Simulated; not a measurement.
```xyz
12
Lattice="2.7784 0.0000 0.0000 -1.3892 2.4061 0.0000 0.0000 0.0000 27.2249" Properties=species:S:1:pos:R:3 pbc="T T T"
Zn     0.0000     0.0000     0.0000
Zn     0.0000     1.6041     2.2657
Zn     0.0000     3.2082     4.5363
Zn     0.0000     0.0000     6.8062
Zn     0.0000     1.6041     9.0761
Zn     0.0000     3.2082    11.3467
Zn     0.0000     0.0000    13.6125
Zn     0.0000     3.2082    15.8782
Zn     0.0000     1.6041    18.1488
Zn     0.0000     0.0000    20.4187
Zn     0.0000     3.2082    22.6886
Zn     0.0000     1.6041    24.9592
```

Calculation: PBE (plane waves to 420 eV, PAW). Scalar-relativistic, without spin–orbit coupling. Its k-point mesh 27×27×4, Fermi–Dirac width 0.1 eV.

**Question.** This stack holds a planar fault. Which, and at what energy?

**Answer.** 2 × twin boundary in 3C of Zn (in a parent form that need not be the stable one), layers hccccchccccc; about -20 mJ/m² each.
